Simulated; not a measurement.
Consider this model of amorphous germanium selenide (Ge27Se27).

```xyz
54
Lattice="11.3371 -0.4501 -0.2745 -0.4501 11.9960 0.2026 -0.2745 0.2026 11.0540" Properties=species:S:1:pos:R:3 pbc="T T T"
Ge    10.5769     8.3410     0.0436
Ge     3.2192     4.9046     7.6043
Ge     3.8018    11.0579    10.5916
Ge     5.9569     6.0730     0.7434
Ge     9.0780     0.9088     7.7720
Ge    10.7449     3.2425     1.9712
Ge     1.6254     8.9999     5.5313
Ge     2.2466    10.1243     3.1396
Ge     3.5401     9.0567     1.2369
Ge     4.1063     0.9498     0.8026
Ge     6.5642     1.1211     8.6644
Ge    11.1543     0.4283     0.4733
Ge     8.6929     7.5166     7.8940
Ge     0.1588     3.2303     5.4808
Ge     2.3328     7.9913    10.2436
Ge     8.4773     0.9654     4.3124
Ge     1.2813     3.4166     9.4278
Ge     3.4615    10.0940     8.1390
Ge     8.3351    10.8308     0.7467
Ge     7.8930     6.0725     4.4094
Ge     6.0555     4.7965     5.7368
Ge     3.1638     3.7757     4.1040
Ge     6.6209     9.9851     6.0166
Ge     7.4961     8.8917     3.6161
Ge     6.0175     3.9122     2.2860
Ge     9.8971     6.6722     5.8764
Ge    -0.4232     5.4966     9.5282
Se     0.5825     6.7641     0.5096
Se     2.1107     2.5332     0.7534
Se     2.3252     2.6412     6.3361
Se     1.5335    10.9951     6.9740
Se     6.1898     2.1725     0.6032
Se     8.4614     4.3399     2.6991
Se     6.2502    10.8594    10.1036
Se     0.6815    10.6376     1.0929
Se     5.6139     2.7034     4.4528
Se     5.5912     4.0369     7.9638
Se     0.4611     5.1273     4.0401
Se     6.3813     8.1073     7.6253
Se    10.5739     8.4806     4.4444
Se     3.5748     5.8961    10.5402
Se     3.6236     0.3617     3.1165
Se    -0.0870     1.1954     9.2905
Se     8.5468     5.5645     9.3245
Se    10.9482     1.1125     3.4787
Se     9.5765     3.0597     6.6293
Se     5.1634    11.8628     6.8991
Se     3.9135     5.9598     5.2540
Se     0.5721     6.4755     7.4783
Se     5.2809     7.8048     2.4943
Se     8.8959    11.1249     6.2450
Se     8.3913     8.3023     1.0346
Se     6.9909    11.3102     2.7729
Se    10.0207     9.3205     8.8795
```

All values below come from PBE, scalar-relativistic without spin-orbit coupling, PAW (unnamed code default set, large-core Se) (plane waves to 420 eV).

A CHGNet melt-quench gave the starting glass, which DFT then relaxed. The hot cell started wider than the set density and was brought back towards it in steps. It is the lowest in DFT energy of 4 quenches. It is a model cell: composition and starting density were chosen by hand, and all elements were melted together. No dispersion term was used. Its density started from a set value of 4.53 and ended at 4.53 g/cm³. The simulated quench (nominally 30 K/ps over its main leg) is rapid and tends to freeze in more defects than a deposited or slowly cooled glass has. Values belong to this one cell and scatter from quench to quench. The volume was held where the preparation left it and the shape relaxed, at a PBE pressure of 0.6 GPa. Stress components on the final sampling reach 0.6 GPa.

Cut-offs for bonds: Ge-Ge 2.85 Å, Ge-Se 2.90 Å, Se-Se 2.76 Å.

### Question
Give the coordination numbers, mean bond lengths and angles.

### Answer

- Mean coordination of Ge: 3.52 (13 with 3, 14 with 4)
- Mean coordination of Se: 2.56 (12 with 2, 15 with 3)
- Mean Ge-Se bond: 2.530 Å (spread 0.102 Å, 69 counted)
- Mean Ge-Ge bond: 2.620 Å (spread 0.079 Å, 13 counted)
- Bond angle at Ge: mean 104.5°, spread 15.3°
- Bond angle at Se: mean 100.5°, spread 14.1°
